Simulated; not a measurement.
Functionals compared on H on monolayer 1H MoS2, one in a 3x3 cell, started at the site 'top S', in the program (plane waves, PAW). The structure was relaxed with PBE; the other rows are single points on it, each with its references at the same level. Cutoff 420 eV (500 eV for r2SCAN). The points keep PBE's geometry, so the relaxation of a polaron and the settling of charge on one site are left out.

Set-up: 28 atoms; mesh 2x2x1; 0.01 eV smearing; dipole correction on; 1 atoms held, the rest relaxed; held to the part of the start's symmetry that mesh and held atoms allow; spin-polarised, ending with about 1.0 μB a cell, a value that depends on the mesh; orders that need a larger cell were not tried, no spin-orbit, no U, no dispersion correction. The slab shows no gap on its mesh. At the end it is bonded to S. In PBE it is, or lies within 0.03 eV of, the lowest of the starts that converged. These notes are the PBE run's. RPBE: The program's check for a lower electronic state was not made. r2SCAN: The program's check for a lower electronic state was not made. Adsorption energies are against ½ H2(g). A negative adsorption energy means that the adsorbate is more stable on the surface than in its reference.

```
functional  adsorption energy (eV)  work function of the top face (eV)           rough cost of the single point
----------  ----------------------  ----------------------------------  ---------------------------------------
PBE                           1.88                                3.95                                        –
RPBE                             …                                   …  about 2.7 core-minutes (a rough figure)
r2SCAN                        1.92                                4.00            around 6 core-minutes (rough)
```

### Question
Some entries are withheld; supply them.

### Answer

- RPBE, adsorption energy (eV): 2.00
- RPBE, work function of the top face (eV): 3.87

The program is a code for electronic structure.
